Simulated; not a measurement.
We consider C (model structure, P1, No. 1, 8 atoms in the cell), described by r²SCAN (PAW).

Run with plane-wave cutoff 560 eV, 14×12×12 k mesh (along the axes of the cell as run), Fermi–Dirac smearing 0.05 eV, scalar-relativistic PAW data made under PBE.

Cell (relaxed at this level):

Space group P1 (No. 1); a = 3.7967 Å, b = 4.4576 Å, c = 4.8191 Å, α = 82.29°, β = 80.46°, γ = 73.87°

| atom | site | symmetry | x | y | z |
|---|---|---|---|---|---|
| C | 1a | 1 | 0.2657 | 0.0384 | 0.7079 |
| C | 1a | 1 | 0.0902 | 0.4713 | 0.3706 |
| C | 1a | 1 | 0.5735 | 0.7938 | 0.7760 |
| C | 1a | 1 | 0.8399 | 0.5438 | 0.8948 |
| C | 1a | 1 | 0.4314 | 0.5777 | 0.3455 |
| C | 1a | 1 | 0.8184 | 0.4958 | 0.2034 |
| C | 1a | 1 | 0.0392 | 0.3485 | 0.6847 |
| C | 1a | 1 | 0.4066 | 0.7888 | 0.5432 |

Estimate the band gap, direct gap at Γ and bulk modulus that the calculation returns.


* **band gap**: 0.06 eV (read on the k mesh alone and under three smearing widths, so not firm: the bands may overlap between mesh points)
* **direct gap at Γ**: 1.19 eV
* **bulk modulus**: 80.9 GPa

Note: the bulk modulus is −V dP/dV from two relaxed cells at ±2 % in volume.

Computed values are for the static lattice.

Computing time: about 2.2 core-hours (a rough figure).

A model structure was made by putting elements into a prototype or built by hand; it is no filed structure and need not be a known phase.
